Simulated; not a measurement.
Consider AgI in the zinc blende structure (space group F-43m, No. 216; a = 6.628 Å). Axes: x, y, z lie along the cube axes.

Level of theory: PBE (PAW, no spin-orbit coupling).

Free-standing slabs (2 atom(s) a layer) normal to [110] with 15 Å of vacuum; in-plane cell held at bulk.

One change was made to it. Results:

The band gap rises by 0.822 eV (1.34 eV → 2.17 eV); the shortest interatomic distance shrinks by 0.200 bohr to 5.224 bohr.

Question: Which of these changes matches the shifts?
(A) 1 layer
(B) 2 layers
(C) 6 layers
(D) 4 layers
(E) 3 layers

Answer: B, 2 layers. For comparison, the band gap in the other runs: 3 layers gives 1.96 eV; 6 layers gives 1.66 eV; 4 layers gives 1.83 eV; 1 layer gives 2.70 eV.

Spin-orbit coupling, missing from the scalar runs, can matter with I. No phonon test of stability was made.
